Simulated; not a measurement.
# A computed series for Ga3Co: pressure series

Consider Ga3Co (space group P4_2/mnm, No. 136; a = 6.1684 Å, c = 6.3609 Å; non-magnetic).

Cell and atoms are relaxed at each pressure.

All numbers come from PBEsol (PAW; 420 eV plane waves; no spin-orbit coupling).

```tsv
change	c/a ratio	lattice parameter a
base	1.031	6.168 Å
pressure −2 GPa	1.035	6.199 Å
pressure −1 GPa	1.033	6.183 Å
pressure 0.3 GPa	1.031	6.164 Å
pressure 0.7 GPa	1.030	6.158 Å
pressure 1.5 GPa	1.029	6.147 Å
pressure 3 GPa	1.027	6.127 Å
pressure 5 GPa	1.023	6.102 Å
pressure 7.5 GPa	1.020	6.074 Å
pressure 10 GPa	1.017	6.047 Å
```

Load acts through the strain it causes; cell and atoms are relaxed under it. No phonon test of stability was made. No other phases were tried under pressure. Seeded moments were not kept for the base. All final runs are without spin polarisation.
